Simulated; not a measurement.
# Sn4Au under a change: Sn → Te

Base system: Sn4Au (space group Ccce, No. 68; a = 6.5225 Å, b = 11.7601 Å, c = 6.4897 Å; a cell from a computed database, its experimental status unchecked).

Perturbation: Te takes the place of Sn on all its sites, then cell and atoms are relaxed.

Computed with Kohn–Sham DFT with the PBEsol functional, run with PAW and 420 eV plane waves, scalar-relativistic without spin-orbit coupling. Γ-centred 7×7×8 mesh, Fermi–Dirac width 0.05 eV, for the changed cell.

The density decreases by 0.648 g/cm³ to 8.32 g/cm³ and the space group stays Ccce (No. 68). The shortest interatomic distance shrinks by 0.153 Å, from 2.858 Å to 2.705 Å and the band gap is still zero.

Final structure:

```yaml
crystal:
  lattice:
    - [3.92134, -6.30488, 0.00000]
    - [3.92134, 6.30488, 0.00000]
    - [0.00000, 0.00000, 5.71294]
  atoms:
    - { symbol: Te, position: [0.51945, 0.23984, 0.81882] }
    - { symbol: Te, position: [0.48055, 0.76016, 0.81882] }
    - { symbol: Te, position: [0.23984, 0.51945, 0.18118] }
    - { symbol: Te, position: [0.76016, 0.48055, 0.18118] }
    - { symbol: Te, position: [0.98055, 0.26016, 0.68118] }
    - { symbol: Te, position: [0.01945, 0.73984, 0.68118] }
    - { symbol: Te, position: [0.26016, 0.98055, 0.31882] }
    - { symbol: Te, position: [0.73984, 0.01945, 0.31882] }
    - { symbol: Au, position: [0.00000, 0.00000, 0.00000] }
    - { symbol: Au, position: [0.50000, 0.50000, 0.50000] }
```

No phonon test of stability was made. As relaxed here, AuTe4 is a hypothetical phase, not in the database extracts checked. The final runs are not spin-polarised. AuTe4 changed shape or symmetry markedly on relaxing and may have left the parent's structure type.
